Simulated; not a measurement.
Sr2NiMoO6, pressure series

Consider Sr2NiMoO6 (space group Fm-3m, No. 225; a = 7.805 Å; ferromagnetic).

Cell and atoms are relaxed at each pressure.

The values are results of PBEsol (plane waves to 420 eV, PAW, no SOC), not measurements.

```tsv
pressure (GPa)	volume per atom (Å³/atom)
-2	12.043
0	11.889
4.2	?
9	11.310
18	10.862
30	10.388
```

Q: Fit the third-order Birch–Murnaghan form P(V) = (3B₀/2)[(V₀/V)^(7/3) − (V₀/V)^(5/3)]·[1 + (3/4)(B₀′ − 4)((V₀/V)^(2/3) − 1)] (squares taken in P) to the rows shown and predict the withheld row.

A: Least squares on the printed values gives V₀ = 11.889 Å³/atom, B₀ = 160 GPa, B₀′ = 4.9; this predicts 11.598 Å³/atom, and the run gives 11.598 Å³/atom, in agreement.

Load acts through the strain it causes; cell and atoms are relaxed under it. Stability against distortions was not tested. No other phases were tried under pressure. No Hubbard U is applied and the magnetic state is the run's own (Sr2NiMoO6 ferromagnetic); other magnetic orders, which need larger cells, were not tried and can change the gap.

The program is an electronic-structure code.
